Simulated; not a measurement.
## Several settings converged on the (110) slab of LaC2 (cut from a parent of space group no. 71; 9 atoms in the cell)

```
CELL_PARAMETERS angstrom
      4.17510     0.00000     0.00000
     -4.78336     4.13055     0.00000
      0.00000     0.00000    21.02479
ATOMIC_POSITIONS crystal
  C  0.00000 0.21254 0.33294
  C  0.00000 0.37170 0.37222
  C  0.00000 0.80991 0.48036
  C  0.00000 0.96907 0.51964
  C  0.00000 0.40728 0.62778
  C  0.00000 0.56645 0.66706
  La 0.00000 0.79212 0.35258
  La 0.00000 0.38949 0.50000
  La 0.00000 0.98686 0.64742
```

Base method: PBEsol, default PAW files made with PBE (plane waves).

Base settings: basis.ecutwfc = 30.9 Ry; kpoints.mp_grid.grid = 8 8 1; hamiltonian.xc = pbesol; hamiltonian.pseudopotentials = {kind: paw} (the program's default PAW files); scf.occupations.method = gaussian; scf.occupations.width = 0.0073 Ry.

The count of work is k-points × plane waves × bands × iterations; it is no time. Core times come from one kind of shared machine, to one figure; runs under 30 s give none.

**The k-point mesh**

Only quantities that move along the ladder and can be compared are tabulated.

```csv
kpoints.mp_grid.grid,free energy less the last step's (meV/atom),largest difference of a force vector from the last step's (eV/Å),count of work / last,core time / last (rough)
2 2 1,-76.38,0.553,0.012,–
3 3 1,32.92,0.307,0.020,–
4 4 1,-2.85,0.157,0.027,–
5 5 1,-0.85,0.103,0.040,–
6 6 1,2.09,0.151,0.058,–
8 8 1,-0.58,0.054,0.082,–
9 9 1,0.11,0.044,0.098,–
10 10 1,0.62,0.013,0.12,0.1
12 12 1,-0.28,0.024,0.17,0.2
14 14 1,-0.09,0.013,0.22,0.2
16 16 1,0.09,0.006,0.29,0.3
19 19 1,0.03,0.005,0.39,0.4
22 22 1,0.01,0.002,0.52,0.5
26 26 1,0.02,0.001,0.71,0.7
31 31 1,0.00,0.000,1.0,1
```

Coarsest kpoints.mp_grid.grid that holds the free energy within 1 meV/atom of the last step, with all finer ones: 8 8 1, at 0.082 of the last step's count of work; the step before is off by 2.1 meV/atom.

Coarsest kpoints.mp_grid.grid that holds the forces within 0.01 eV/Å of the last step, with all finer ones: 16 16 1, at 0.29 of the last step's count of work and about 0.3 of the last step's time; the step before is off by 0.013 eV/Å.

**The depth of the slab**

On a (110) slab of LaC2 (cut from a parent of space group no. 71; 3 atoms in the cell), and deeper slabs.

Surface energy = (E_slab − N e_bulk)/2A, with e_bulk from the bulk crystal on its finest mesh (1331 k-points); errors per atom of slab and bulk, whose meshes differ, grow with N. The bulk cell stands at -4.2 GPa at this level, so the slab is strained in the plane.

The mesh stays at the base's, so the ladder's end is converged at best in this setting alone.

Only quantities that move along the ladder and can be compared are tabulated.

```csv
atoms,unrelaxed surface energy (J/m²),count of work / last,core time / last (rough)
3,0.886,0.041,–
6,0.720,0.100,–
9,0.724,0.16,–
12,0.726,0.23,0.2
15,0.726,0.33,0.3
18,0.728,0.44,0.4
24,0.730,0.71,0.7
27,0.725,1.0,1
```

Smallest size that holds the unrelaxed surface energy within 0.01 J/m² of the last step, with all finer ones: 6, at 0.100 of the last step's count of work; the step before is off by 0.16 J/m².

On the base run: the starting cell comes from a database of computed structures (which also holds hypothetical and non-ambient phases and stackings), without a prior relaxation at this level. The slab is cut from that crystal, and its faces are unrelaxed. Its lattice was rescaled by up to half a per cent. Spin polarisation is off, though cut faces can carry moments; the slab shows no gap.

Keys are those of the program.
